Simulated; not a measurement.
A periodic model of molten Si₃₀C₁₈N₁₆: The frame is taken from the liquid, at a set temperature of 3300 K (mean kinetic temperature of the stretch 3321 K), run with the CHGNet potential and a short-range wall. N atoms were pushed apart under 1.9 Å during the dynamics, to hinder bonds among them. The volume is set by the preparation, not predicted. It is a model cell: composition and starting density were chosen by hand, and all elements were melted together. Levels lie close to the Fermi energy in this frame, and no moments were tried. The stretch lasted under a few ps.

```
C9N8Si15
1.0
    9.34536     0.00000     0.00000
    0.00000     9.34536     0.00000
    0.00000     0.00000     9.34536
Si C N
30 18 16
Direct
  0.28939   0.47776   0.71373
  0.11886   0.94121   0.32509
  0.74063   0.27806   0.38680
  0.59271   0.56423   0.72269
  0.36457   0.40684   0.40114
  0.34179   0.16624   0.56422
  0.36230   0.72167   0.25444
  0.60086   0.64449   0.06498
  0.98455   0.26417   0.00430
  0.65644   0.31013   0.92738
  0.01335   0.55026   0.83405
  0.77006   0.74555   0.74218
  0.85156   0.00004   0.31315
  0.93700   0.40829   0.53864
  0.66767   0.92584   0.51897
  0.46627   0.80603   0.50328
  0.96633   0.53336   0.33634
  0.38011   0.45882   0.90811
  0.17300   0.38490   0.24371
  0.74063   0.01018   0.85724
  0.18851   0.05345   0.02338
  0.21246   0.71665   0.00916
  0.79477   0.43318   0.72132
  0.34198   0.93020   0.76497
  0.35398   0.26445   0.03883
  0.78265   0.20488   0.59012
  0.92141   0.82830   0.96027
  0.48040   0.05401   0.37613
  0.48488   0.94284   0.00941
  0.54783   0.32999   0.21646
  0.62401   0.05826   0.01743
  0.61691   0.67456   0.37484
  0.18210   0.75242   0.61848
  0.47520   0.00492   0.56831
  0.31422   0.14218   0.35082
  0.17083   0.64623   0.71263
  0.15359   0.30034   0.76389
  0.38473   0.61418   0.06413
  0.12724   0.52147   0.97181
  0.58631   0.14263   0.50377
  0.25726   0.07935   0.68515
  0.06208   0.73283   0.27220
  0.83723   0.32437   0.86253
  0.11662   0.40578   0.07202
  0.52189   0.77501   0.71855
  0.24791   0.19199   0.21757
  0.69309   0.63435   0.51271
  0.85750   0.13867   0.13930
  0.76894   0.24810   0.19040
  0.58069   0.75661   0.25414
  0.64261   0.44070   0.05686
  0.04110   0.37077   0.34724
  0.14577   0.64072   0.33444
  0.57506   0.37191   0.39122
  0.40864   0.35830   0.56656
  0.56840   0.21406   0.04120
  0.32807   0.90112   0.08867
  0.09726   0.88147   0.00107
  0.61536   0.82781   0.82991
  0.09982   0.36921   0.66465
  0.19650   0.86424   0.54566
  0.18632   0.16391   0.77501
  0.98056   0.84828   0.28259
  0.89563   0.69096   0.84177
```

Calculation: PBE, scalar-relativistic without spin-orbit coupling (plane waves to 420 eV, PAW). Sampling: the zone centre alone; Fermi-Dirac width 0.1 eV; no spin polarisation. One k-point is coarse where levels lie close to the Fermi energy, as here: forces can move by some tenths of an eV/Å on a denser mesh.

**Question.** What static pressure (without the ions' kinetic part) does the frame have on this sampling and cutoff?

**Answer.** 7.11 GPa

**Question.** Give the forces on the atoms.

**Answer.** 
| atom | Fx | Fy | Fz |
|---|---|---|---|
| Si1 | -2.07 | 0.12 | -5.73 |
| Si2 | 4.99 | 4.86 | 2.18 |
| Si3 | -1.12 | 1.78 | -4.60 |
| Si4 | -0.87 | 0.25 | -1.75 |
| Si5 | 2.71 | 0.70 | -1.60 |
| Si6 | 4.63 | 4.09 | -6.95 |
| Si7 | 0.98 | 0.45 | 0.11 |
| Si8 | -0.72 | -1.31 | 0.57 |
| Si9 | -0.68 | -1.17 | 0.02 |
| Si10 | 1.08 | 3.61 | -2.07 |
| Si11 | -1.25 | 1.27 | -4.86 |
| Si12 | -3.76 | 1.43 | -4.35 |
| Si13 | 0.58 | 0.27 | -0.86 |
| Si14 | 2.48 | -1.18 | -0.99 |
| Si15 | 3.00 | 1.50 | 0.89 |
| Si16 | -0.64 | -1.14 | 0.78 |
| Si17 | -1.36 | 2.16 | -0.39 |
| Si18 | 2.56 | 1.85 | 5.33 |
| Si19 | 4.70 | -2.50 | -0.38 |
| Si20 | 0.00 | -0.47 | 0.28 |
| Si21 | 0.53 | -0.53 | 1.74 |
| Si22 | 1.14 | 0.95 | -0.46 |
| Si23 | -0.87 | 0.55 | -1.00 |
| Si24 | 2.77 | -1.73 | -0.26 |
| Si25 | 0.12 | -2.02 | 1.99 |
| Si26 | 0.01 | -3.05 | 3.65 |
| Si27 | -0.82 | 2.71 | 1.51 |
| Si28 | 0.52 | -1.82 | -4.30 |
| Si29 | -1.77 | -2.54 | -1.97 |
| Si30 | 0.94 | 0.64 | -4.75 |
| C31 | 0.38 | 3.40 | -0.07 |
| C32 | 1.61 | 0.91 | 2.41 |
| C33 | -0.65 | 1.92 | -1.00 |
| C34 | 0.57 | 0.67 | 1.92 |
| C35 | -1.32 | 1.06 | -0.55 |
| C36 | 0.42 | -0.76 | 0.24 |
| C37 | 1.71 | -3.68 | 1.38 |
| C38 | 0.63 | 0.56 | -1.13 |
| C39 | 1.64 | 0.15 | 3.45 |
| C40 | 2.03 | -1.25 | 2.55 |
| C41 | -5.03 | -0.64 | 5.41 |
| C42 | -1.73 | -1.03 | 0.38 |
| C43 | 2.59 | -2.11 | 3.73 |
| C44 | -1.18 | 1.11 | -3.89 |
| C45 | -0.45 | 0.26 | 0.45 |
| C46 | 1.00 | -0.19 | 0.78 |
| C47 | -3.40 | 0.62 | -3.98 |
| C48 | -1.45 | 2.34 | 1.61 |
| N49 | 1.97 | -1.34 | 2.47 |
| N50 | 0.78 | -4.53 | 0.45 |
| N51 | -1.58 | 4.60 | 2.80 |
| N52 | -3.68 | -1.16 | 4.33 |
| N53 | -0.35 | -0.12 | -0.95 |
| N54 | 0.17 | 1.18 | -2.95 |
| N55 | -3.87 | -0.52 | 5.25 |
| N56 | -2.61 | -6.95 | 2.10 |
| N57 | 0.19 | 0.02 | 1.27 |
| N58 | -1.19 | -1.84 | -1.77 |
| N59 | -1.01 | 1.06 | 0.06 |
| N60 | -2.05 | 3.11 | -3.40 |
| N61 | -0.82 | -2.45 | 0.69 |
| N62 | -1.42 | -0.17 | 1.96 |
| N63 | -3.70 | -3.36 | -1.23 |
| N64 | 4.01 | -0.58 | 3.41 |
(forces in eV/Å)
